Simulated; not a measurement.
Start of a relaxation of SnS2 on ZrSe2 (ZrSe2 octahedral (1T); SnS2 octahedral (1T); layers strained to one cell):

```
CELL_PARAMETERS angstrom
      3.75505     0.00000     0.00000
     -1.87752     3.25197     0.00000
      0.00000     0.00000    27.22000
ATOMIC_POSITIONS crystal
  Se 0.66667 0.33333 0.33064
  Zr 0.00000 0.00000 0.38868
  Se 0.33333 0.66667 0.44673
  S  0.00000 0.00000 0.56062
  Sn 0.33333 0.66667 0.61499
  S  0.66667 0.33333 0.66936
```

Level of theory: PBE+D3(BJ) (plane waves to 420 eV, PAW). Scalar-relativistic, without spin–orbit coupling. Its k-point mesh 9×9×1, Fermi–Dirac width 0.01 eV. A dipole correction is on.

Held fixed: the whole cell; free forces relaxed under 0.012 eV/Å.

Task: What does it relax into, and how much energy is released?

Result: The energy falls by 0.013 eV, and the end has space group P3m1, which the start had and the run cannot lower; the largest move of an atom within the cell is 0.104 Å (S6).

```
CELL_PARAMETERS angstrom
      3.75505     0.00000     0.00000
     -1.87752     3.25197     0.00000
      0.00000     0.00000    27.22000
ATOMIC_POSITIONS crystal
  Se 0.66667 0.33333 0.33296
  Zr 0.00000 0.00000 0.39145
  Se 0.33333 0.66667 0.44989
  S  0.00000 0.00000 0.55890
  Sn 0.33333 0.66667 0.61227
  S  0.66667 0.33333 0.66555
```
